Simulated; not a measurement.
Base system: NbN in the rock salt structure (space group Fm-3m, No. 225; a = 4.412 Å; relaxed with 0.1 eV smearing). Axes: x, y, z lie along the cube axes.

The values are results of r2SCAN, no SOC, earlier PAW set, not measurements.

For the base:

```
Property                        Result
-----------------------------  -------
Shortest interatomic distance  2.206 Å
```

It is then changed as follows: uniaxial stress, 2 GPa compression along z, with the cell and atoms free to relax against it.

**Question.** How does this affect the secant Young's modulus along z?

**Answer.** The secant Young's modulus along z is 650 GPa.

**Question.** How does this affect the mean lateral Poisson ratio?

**Answer.** The mean lateral Poisson ratio amounts to 0.17.

**Question.** How does this affect the shortest interatomic distance?

**Answer.** The shortest interatomic distance decreases by 0.007 Å to 2.199 Å.

**Question.** Estimate the effect on the energy relative to the base.

**Answer.** The energy hardly moves.

Load acts through the strain it causes; cell and atoms are relaxed under it. Beyond what the load breaks, stability against distortions was not tested. The final runs are not spin-polarised.
